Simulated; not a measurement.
The reference is SnO$_{2}$ in the rutile structure (space group P4_2/mnm, No. 136; a = 4.8276 Å, c = 3.2379 Å). Axes: x, y, z lie along a, b, c of the conventional cell.

(Cell as relaxed with PBE.)

Levels (PAW, earlier PAW set): PBE (420 eV, no spin-orbit coupling); PBEsol (420 eV, scalar-relativistic without spin-orbit coupling).

Each level relaxes its own structure.

| base | PBE | PBEsol |
|---|---|---|
| volume per atom | 12.58 Å³ | 12.17 Å³ |
| lattice parameter a | 4.828 Å | 4.769 Å |
| band gap | 0.68 eV | 0.92 eV |

It is then changed as follows: uniaxial stress, 8 GPa tension along x, with the cell and atoms free to relax against it.

| quantity | PBE | PBEsol |
|---|---|---|
| energy relative to the base (free energy F) | +21 meV/atom | (withheld) |
| strain response (xx, yy, zz) | (+7.10, −3.88, −1.07) % | (withheld) |
| shortest interatomic distance | 2.088 Å | (withheld) |

Task: Given the PBE results, estimate those of PBEsol.

Result: 
- energy relative to the base (free energy F), PBEsol: +20 meV/atom
- strain response (xx, yy, zz), PBEsol: (+6.85, −4.06, −1.01) %
- shortest interatomic distance, PBEsol: 2.069 Å

PBE's energy relative to the base lies 1.6 meV/atom above PBEsol's; PBE's shortest interatomic distance lies 0.019 Å above PBEsol's (0.9 %). Neither level is exact; PBEsol is the comparison here, not a measurement.

Beyond what the load breaks, stability against distortions was not tested.
